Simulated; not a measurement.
Start from SnS2 in the CdI2 type structure (space group P-3m1, No. 164; a = 3.669 Å, c = 5.806 Å; layered, stacked along the Cartesian z axis). Axes: x lies along a and z along c of the hexagonal cell.

Level of theory: PBE-D3(BJ)/PAW, no SOC.

Before the change:

The pressure is 0.00 GPa, the smallest direct gap is 1.70 eV and the band gap is 1.27 eV. The gap character is indirect, K–Γ (87 % along) → k = (0, 0.400, 1/3) in the run's primitive reciprocal basis.

Now apply this change: biaxial strain −4.10 %, plane normal [001], relaxed out of plane (Cartesian); in-plane vectors clamped, the third vector and the atoms free.

**Question.** What does the calculation give for the pressure after the change?

**Answer.** The pressure (mean of the normal stresses, compression positive) goes from zero to 4.80 GPa.

**Question.** Estimate the effect on the smallest direct gap.

**Answer.** The smallest direct gap goes up by 0.18 eV, from 1.70 eV to 1.88 eV.

**Question.** Predict the new band gap.

**Answer.** The band gap hardly changes: 1.27 eV before, 1.29 eV after. In both runs one band edge was located only on the 10×10×6 k-mesh, so a shift this small, and its sign, is not resolved.

**Question.** How does this affect the gap character?

**Answer.** The gap character becomes indirect, k = (0, 0.100, 0.167) in the run's primitive reciprocal basis → L–M (17 % along) (base: indirect, K–Γ (87 % along) → k = (0, 0.400, 1/3) in the run's primitive reciprocal basis).

**Question.** How does this affect the ratio −ε⊥/ε∥?

**Answer.** The ratio −ε⊥/ε∥ amounts to 0.79.

Stability against distortions was not tested.
